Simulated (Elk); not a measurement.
A self-consistent single point of Se (P3_121, 3 atoms in the cell) with Elk

Method: Elk with PBE, all-electron FP-LAPW, Elk's shipped species files, default APW+lo basis.

Input:

```
tasks
  0

xctype
  20

rgkmax
  7.0

stype
  3

swidth
  0.000734986

avec
    8.4813784697   -0.0000000891    0.0000000000
   -4.2406891577    7.3450892584    0.0000000000
    0.0000000000    0.0000000000    9.3737558946

sppath
  'species/'

atoms
  1   : nspecies
  'Se.in'   : spfname
  3   : natoms; atposl, bfcmt below
  0.2178900000  0.0000000000  0.3333333333    0.0 0.0 0.0
  0.0000000000  0.2178900000  0.6666666667    0.0 0.0 0.0
  0.7821100000  0.7821100000  0.0000000000    0.0 0.0 0.0

ngridk
  5 5 4
```

Output, abridged:

```
│ Elk code version 10.2.4 │

All units are atomic (Hartree, Bohr, etc.)

│ Ground-state run starting from atomic densities │

Lattice vectors :
   8.481378470     -0.8910000000E-07   0.000000000
  -4.240689158       7.345089258       0.000000000
   0.000000000       0.000000000       9.373755895

Unit cell volume      :    583.9520108
Brillouin zone volume :   0.4247784216

Muffin-tin inner radius fraction :   0.1000000000E-01

Nuclei treated as point charges

Species :    1 (Se)
 parameters loaded from : Se.in
 name : selenium
 nuclear charge    :   -34.00000000
 electronic charge :    34.00000000
 atomic mass :    143935.2748
 muffin-tin radius :    2.211539126
 number of radial points in muffin-tin :    497
 atomic positions (lattice), magnetic fields (Cartesian) :
   1 :   0.00000000  0.00000000  0.00000000    0.00000000  0.00000000  0.00000000
   2 :   0.78211000  0.21789000  0.33333333    0.00000000  0.00000000  0.00000000
   3 :   0.56422000  0.78211000  0.66666667    0.00000000  0.00000000  0.00000000

Total number of atoms per unit cell :    3

Spin treatment :
 spin-unpolarised

Number of Bravais lattice symmetries :   24
Number of crystal symmetries         :    6
Crystal has no inversion symmetry
Complex Hermitian eigensolver will be used

k-point grid :      5     5     4
k-point offset :    0.000000000       0.000000000       0.000000000
k-point set is reduced with full crystal symmetry group
Total number of k-points :       23

Muffin-tin radius times maximum |G+k| :    7.000000000
 using average radius
Maximum |G+k| for APW functions       :    3.165216440
Maximum (1/2)|G+k|²                   :    5.009297556
Maximum |G| for potential and density :    12.00000000
 potential will be trimmed for |G| > 2 gkmax
Constant for pseudocharge density :    7
Radial integration step length :    4

G-vector grid sizes :     35    35    36
Number of G-vectors :    17087

Maximum angular momentum used for
 APW functions                      :    8
 outer part of muffin-tin           :    6
 inner part of muffin-tin           :    1

Total nuclear charge    :   -102.0000000
Total core charge       :    54.00000000
Total valence charge    :    48.00000000
Total excess charge     :    0.000000000
Total electronic charge :    102.0000000

Effective Wigner radius, rₛ :    1.109761002

Number of empty states         :   12
Total number of valence states :   36
Total number of core states    :   54

Total number of local-orbitals :   45

Exchange-correlation functional :     20     0     0
 Perdew-Burke-Ernzerhof, Phys. Rev. Lett. 77, 3865 (1996)
 gradient requirement :    1
 generalised gradient approximation (GGA)

Smearing type :    3
 Fermi-Dirac
Smearing width :   0.7349860000E-03
Effective electronic temperature (K) :    232.0902224

Mixing type :    3
 Broyden mixing, J. Phys. A: Math. Gen. 17, L317 (1984)

Kohn-Sham potential initialised from atomic data

│ Self-consistent loop started │
│ Loop number : 1 │
 total energy                :     -7298.01488612
│ Loop number : 2 │
 total energy                :     -7297.98448751
RMS change in Kohn-Sham potential (target) :   0.1578052022     (  0.1000000000E-05)
Absolute change in total energy (target)   :   0.3039861641E-01 (  0.1000000000E-03)
│ Loop number : 3 │
 total energy                :     -7296.51053824
RMS change in Kohn-Sham potential (target) :   0.1218974462     (  0.1000000000E-05)
Absolute change in total energy (target)   :    1.481548919     (  0.1000000000E-03)
│ Loop number : 4 │
 total energy                :     -7293.62741976
RMS change in Kohn-Sham potential (target) :   0.5693171082E-01 (  0.1000000000E-05)
Absolute change in total energy (target)   :    3.253505715     (  0.1000000000E-03)
│ Loop number : 5 │
 total energy                :     -7291.85775088
RMS change in Kohn-Sham potential (target) :   0.1835250301E-01 (  0.1000000000E-05)
Absolute change in total energy (target)   :    2.583045303     (  0.1000000000E-03)
│ Loop number : 6 │
 total energy                :     -7291.20165948
RMS change in Kohn-Sham potential (target) :   0.4625989806E-02 (  0.1000000000E-05)
Absolute change in total energy (target)   :    1.301852726     (  0.1000000000E-03)
│ Loop number : 7 │
 total energy                :     -7290.97039680
RMS change in Kohn-Sham potential (target) :   0.2316843059E-03 (  0.1000000000E-05)
Absolute change in total energy (target)   :   0.5567258635     (  0.1000000000E-03)
│ Loop number : 8 │
 total energy                :     -7290.95668226
RMS change in Kohn-Sham potential (target) :   0.1303866495E-03 (  0.1000000000E-05)
Absolute change in total energy (target)   :   0.1528960022     (  0.1000000000E-03)
│ Loop number : 9 │
 total energy                :     -7290.94259272
RMS change in Kohn-Sham potential (target) :   0.1275963192E-04 (  0.1000000000E-05)
Absolute change in total energy (target)   :   0.5231354188E-01 (  0.1000000000E-03)
│ Loop number : 10 │
 total energy                :     -7290.94392284
RMS change in Kohn-Sham potential (target) :   0.5238312558E-05 (  0.1000000000E-05)
Absolute change in total energy (target)   :   0.1174827318E-01 (  0.1000000000E-03)
│ Loop number : 11 │
 total energy                :     -7290.94445645
RMS change in Kohn-Sham potential (target) :   0.1756255126E-05 (  0.1000000000E-05)
Absolute change in total energy (target)   :   0.2403458937E-02 (  0.1000000000E-03)
│ Loop number : 12 │
 total energy                :     -7290.94445364
RMS change in Kohn-Sham potential (target) :   0.5994879878E-06 (  0.1000000000E-05)
Absolute change in total energy (target)   :   0.6036738105E-03 (  0.1000000000E-03)
│ Loop number : 13 │
 total energy                :     -7290.94442485
RMS change in Kohn-Sham potential (target) :   0.6201623128E-07 (  0.1000000000E-05)
Absolute change in total energy (target)   :   0.1797057466E-03 (  0.1000000000E-03)
│ Loop number : 14 │
 total energy                :     -7290.94442236
RMS change in Kohn-Sham potential (target) :   0.3030541345E-07 (  0.1000000000E-05)
Absolute change in total energy (target)   :   0.4741417433E-04 (  0.1000000000E-03)
Convergence targets achieved

│ Loop number : 15 │

Energies :
 Fermi                       :     0.138251779460
 sum of eigenvalues          :     -4228.49222014
 electron kinetic            :      7464.48079233
 core electron kinetic       :      6839.62577354
 Coulomb                     :     -14491.1341781
 Coulomb potential           :     -11349.2712423
 nuclear-nuclear             :     -702.927040267
 electron-nuclear            :     -16227.1430334
 Hartree                     :      2438.93589553
 Madelung                    :     -8816.49855696
 xc potential                :     -343.701770140
 exchange                    :     -259.346818401
 correlation                 :     -4.94421729411
 electron entropic           :    -0.161360224745E-11
 total energy                :     -7290.94442149

Density of states at Fermi energy :   0.1363500808E-06
 (states/Hartree/unit cell)

Estimated indirect band gap :   0.5136379613E-01
 from k-point     21 to k-point     21
Estimated direct band gap   :   0.5136379613E-01
 at k-point     21

Charges :
 core                        :    54.00000000
 valence                     :    48.00000000
 interstitial                :    6.442037996
 muffin-tins (core leakage)
  species :    1 (Se)
   atom    1                 :    31.85265400     (  0.1985101854E-03)
   atom    2                 :    31.85265400     (  0.1985101854E-03)
   atom    3                 :    31.85265400     (  0.1985101854E-03)
 total in muffin-tins        :    95.55796200
 total calculated charge     :    101.9700284
 total charge                :    102.0000000
 error                       :   0.2997156260E-01

│ Self-consistent loop stopped │
```

The run converged in 15 iterations. The count includes the last loop, which Elk runs after its targets are met.

The starting cell comes from a database of computed structures (which also holds hypothetical and non-ambient phases and stackings), without a prior relaxation at this level. Its lattice was rescaled by a random factor within 2.5 % of one. Values depend on the basis (sphere radii, cutoffs, local orbitals), which need not be converged.
